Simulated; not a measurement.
A structure of corundum (0 0 1) on alpha quartz (0 0 1) (film strained to the substrate, started from cuts of the bulks and a machine-learned relaxation) off equilibrium:

```
CELL_PARAMETERS angstrom
      5.02113     0.00000    -0.00323
     -2.51056     4.34842    -0.01331
      0.39810    -0.10874    32.24536
ATOMIC_POSITIONS crystal
  Si 0.99950 0.46936 0.03986
  Si 0.49789 0.51991 0.15593
  Si 0.46232 0.99984 0.09919
  O  0.56120 0.83825 0.13460
  O  0.74029 0.16132 0.06575
  O  0.39148 0.25389 0.12029
  O  0.15121 0.74366 0.07634
  Si 0.97114 0.47571 0.21237
  Si 0.49058 0.53055 0.32508
  Si 0.44527 0.00295 0.26872
  O  0.22759 0.41086 0.19066
  O  0.55238 0.84938 0.30428
  O  0.71135 0.15657 0.23318
  O  0.81684 0.58271 0.17677
  O  0.38353 0.26239 0.29001
  O  0.12689 0.74373 0.24748
  Si 0.96368 0.48487 0.38143
  Si 0.53090 0.54352 0.49652
  Si 0.44097 0.00276 0.43820
  O  0.22364 0.42286 0.36067
  O  0.55733 0.84289 0.47115
  O  0.70349 0.16591 0.40241
  O  0.80908 0.59634 0.34681
  O  0.38189 0.25739 0.46149
  O  0.11770 0.74842 0.41744
  Al 0.52855 0.65749 0.63820
  Al 0.19702 0.98858 0.59857
  Al 0.86234 0.32370 0.62972
  Al 0.19228 0.99388 0.69529
  O  0.20695 0.64814 0.60447
  O  0.84591 0.97912 0.60446
  O  0.16659 0.32296 0.66902
  O  0.86297 0.63465 0.66902
  O  0.55126 0.02013 0.66900
  O  0.53789 0.34007 0.60433
  Al 0.18836 0.99841 0.77743
  Al 0.85811 0.32807 0.71078
  Al 0.52245 0.66390 0.75941
  Al 0.85277 0.33438 0.82612
  O  0.88834 0.99724 0.73548
  O  0.49340 0.29792 0.73551
  O  0.82248 0.66503 0.80139
  O  0.52176 0.96958 0.80143
  O  0.21733 0.36439 0.80139
  O  0.18913 0.69294 0.73548
  Al 0.84886 0.33852 0.90726
  Al 0.51864 0.66849 0.84151
  Al 0.18248 0.00476 0.89862
  Al 0.51396 0.67333 0.93770
  O  0.54453 0.34018 0.86795
  O  0.15973 0.64219 0.86791
  O  0.50406 0.01407 0.93228
  O  0.17277 0.32154 0.93257
  O  0.86559 0.68309 0.93256
  O  0.84786 0.02718 0.86790
```

Level of theory: PBE (plane waves to 420 eV, PAW). Scalar-relativistic, without spin–orbit coupling; the runs are not spin-polarised. Its k-point mesh 5×5×1, Fermi–Dirac width 0.05 eV.

Q: What forces act on the atoms (eV/Å, in the order given), and what is the pressure?

A: 
```csv
atom,Fx,Fy,Fz
Si1,0.195,0.019,0.096
Si2,-0.014,0.114,-0.349
Si3,-0.147,-0.106,0.454
O4,0.030,0.003,0.090
O5,0.194,0.463,-0.495
O6,-0.046,0.051,0.039
O7,-0.186,-0.409,-0.170
Si8,0.045,-0.045,-0.373
Si9,0.048,0.040,0.394
Si10,-0.048,0.000,0.012
O11,-0.051,-0.021,0.212
O12,-0.021,0.072,-0.168
O13,-0.017,-0.065,0.153
O14,0.109,0.002,0.244
O15,-0.012,-0.028,-0.085
O16,-0.016,0.024,0.072
Si17,-0.006,-0.118,0.384
Si18,0.106,0.078,-0.095
Si19,-0.152,0.112,-0.458
O20,0.114,0.000,-0.255
O21,0.186,-0.474,0.473
O22,0.034,-0.003,-0.108
O23,-0.062,0.022,-0.220
O24,-0.145,0.392,0.162
O25,-0.065,-0.070,-0.052
Al26,0.022,-0.023,0.081
Al27,-0.002,0.065,0.935
Al28,-0.046,-0.011,-0.041
Al29,0.000,0.003,-0.042
O30,-0.185,0.181,-0.537
O31,0.249,0.076,-0.499
O32,0.013,0.140,0.018
O33,-0.119,-0.028,0.016
O34,0.117,-0.116,0.025
O35,-0.054,-0.287,-0.370
Al36,0.001,-0.001,0.085
Al37,0.001,0.000,-0.066
Al38,0.000,0.003,-0.055
Al39,0.000,-0.001,0.105
O40,-0.115,0.001,0.057
O41,0.060,0.100,0.056
O42,0.114,0.005,-0.078
O43,-0.061,0.096,-0.078
O44,-0.052,-0.101,-0.076
O45,0.058,-0.099,0.057
Al46,0.035,0.006,0.071
Al47,0.002,0.002,0.069
Al48,-0.015,0.029,-0.012
Al49,-0.099,-0.071,-0.763
O50,-0.008,-0.137,-0.063
O51,-0.103,0.101,-0.050
O52,0.183,-0.163,0.499
O53,0.105,0.199,0.322
O54,-0.277,-0.049,0.441
O55,0.105,0.030,-0.060
```

Pressure: -3.28 GPa.
